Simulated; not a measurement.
The reference is CdS in the zinc blende structure (space group F-43m, No. 216).

```
CELL_PARAMETERS angstrom
      0.00000     2.91241     2.91241
      2.91241     0.00000     2.91241
      2.91241     2.91241     0.00000
ATOMIC_POSITIONS crystal
  S  0.75000 0.75000 0.75000
  Cd 0.00000 0.00000 0.00000
```

Cartesian axes are those of the cell as printed.

Computed with PBEsol (PAW; 420 eV plane waves; no spin-orbit coupling), earlier PAW set.

Strains are applied to the cell and any free atomic positions relax; under biaxial strain the out-of-plane vector relaxes too.

One change was made to it. Results:

```tsv
quantity	base	after
valence-band top at Γ (three highest levels, from the VBM)	0.00, 0.00, 0.00 eV	0.00, 0.00, -0.07 eV
volume per atom	24.70 Å³	24.58 Å³
energy relative to the base (free energy F)	0 meV/atom	+0.6 meV/atom
```

Q: What was done to the base?
(A) biaxial strain +3.14 %, plane normal [001], relaxed out of plane
(B) biaxial strain −1.57 %, plane normal [001], relaxed out of plane
(C) biaxial strain −0.91 %, plane normal [001], relaxed out of plane

A: C, biaxial strain −0.91 %, plane normal [001], relaxed out of plane. For comparison, the valence-band top at Γ in the other runs: biaxial strain +3.14 %, plane normal [001], relaxed out of plane gives 0.00, -0.21, -0.21 eV; biaxial strain −1.57 %, plane normal [001], relaxed out of plane gives 0.00, 0.00, -0.13 eV.

The levels and masses belong to the bands next to the band gap. No phonon test of stability was made.
